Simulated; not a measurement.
Response to strain in CdTe

The parent structure is CdTe in the zinc blende structure (space group F-43m, No. 216; a = 6.558 Å).

Strains are applied to the cell and any free atomic positions relax.

Computed with r2SCAN (plane waves to 500 eV, PAW, no spin-orbit coupling).

| case | shortest interatomic distance | electron mass | band gap |
|---|---|---|---|
| base | 2.840 Å | 0.090 mₑ (at Γ) | 1.17 eV |
| isotropic strain −3.00 % | 2.754 Å | 0.10 mₑ (at Γ) | 1.46 eV |
| isotropic strain −2.50 % | 2.769 Å | 0.10 mₑ (at Γ) | 1.41 eV |
| isotropic strain −2.00 % | 2.783 Å | 0.098 mₑ (at Γ) | 1.36 eV |
| isotropic strain −1.50 % | 2.797 Å | 0.096 mₑ (at Γ) | 1.31 eV |
| isotropic strain −1.00 % | 2.811 Å | … | … |
| isotropic strain −0.50 % | 2.825 Å | 0.092 mₑ (at Γ) | 1.21 eV |

Problem. Complete the table.

Solution. 
- isotropic strain −1.00 %, electron mass: 0.094 mₑ (at Γ)
- isotropic strain −1.00 %, band gap: 1.26 eV

Spin-orbit coupling, missing from the scalar runs, can matter with Te. Masses are band curvatures over ±0.01 Å⁻¹ around the edge. Whether these cells are dynamically stable was not tested.

The program is a code for electronic structure.
